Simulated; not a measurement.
The reference is SnSe2 in the CdI2 type structure (space group P-3m1, No. 164; a = 3.826 Å, c = 6.231 Å; layered, stacked along the Cartesian z axis).

Computed with an electronic-structure code, r2SCAN+rVV10, PAW, cutoff 500 eV, without spin-orbit coupling.

Before the change:

The volume per atom comes out as 26.33 Å³ and the c/a ratio comes out as 1.629.

Now apply this change: C takes the place of Sn on all its sites, then cell and atoms are relaxed.

Tabulated Pauling electronegativity and covalent radius: Sn 1.96, 1.39 Å; C 2.55, 0.76 Å.

Predict the new volume per atom and c/a ratio.

The volume per atom decreases by 9.55 Å³, from 26.33 Å³ to 16.78 Å³; the c/a ratio rises by 0.3478 to 1.976.

Whether these cells are dynamically stable was not tested. As relaxed here, Se2C is a hypothetical phase, not in the database extracts checked. All final runs are without spin polarisation. Se2C changed shape markedly on relaxing but kept the space group P-3m1, with six Se neighbours around each C.
